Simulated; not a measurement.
zinc blende CdTe, (001) cell, strained to InSb (held in plane at the lattice of InSb): strain +0.37 and +0.37 % in plane, -0.44 % along the normal after relaxing.

```xyz
4
Lattice="4.6965 0.0000 0.0000 0.0000 4.6965 0.0000 0.0000 0.0000 6.5882" Properties=species:S:1:pos:R:3 pbc="T T T"
Cd     0.0000     0.0000     0.0000
Te     2.3482     0.0000     1.6470
Cd     2.3482     2.3482     3.2941
Te     0.0000     2.3482     4.9411
```

Methods: PBE (plane waves to 420 eV, PAW); r2SCAN (plane waves to 500 eV, PAW); PBE with spin-orbit coupling (plane waves to 420 eV, PAW); HSE06 (plane waves to 420 eV, PAW); HSE06 with spin-orbit coupling (plane waves to 420 eV, PAW). Geometries and values that name no level are of the first. Values not marked SOC have no spin–orbit coupling. Its k-point mesh 7×7×5, Fermi–Dirac width 0.01 eV. HSE06 ran on meshes of its own (4×4×3); its edges and gaps are taken over the mesh and over extra points off it, mostly where PBE has its edges.

All levels ran on one geometry.

```json
[
 {"level": "PBE", "mesh": "7×7×5", "gap (eV)": "0.56", "valence edge over the mean potential (eV)": "-0.18", "conduction edge (eV)": "0.38"},
 {"level": "r2SCAN", "mesh": "7×7×5", "gap (eV)": "1.05", "valence edge over the mean potential (eV)": "-0.43", "conduction edge (eV)": "0.62"},
 {"level": "HSE06", "mesh": "4×4×3", "gap (eV)": "1.40", "valence edge over the mean potential (eV)": "-0.65", "conduction edge (eV)": "0.74"},
 {"level": "PBE+SOC", "mesh": "7×7×5", "gap (eV)": "0.30", "valence edge over the mean potential (eV)": "0.08", "conduction edge (eV)": "0.39"},
 {"level": "HSE06+SOC", "mesh": "4×4×3", "gap (eV)": "1.11", "valence edge over the mean potential (eV)": "-0.36", "conduction edge (eV)": "0.75"}
]
```
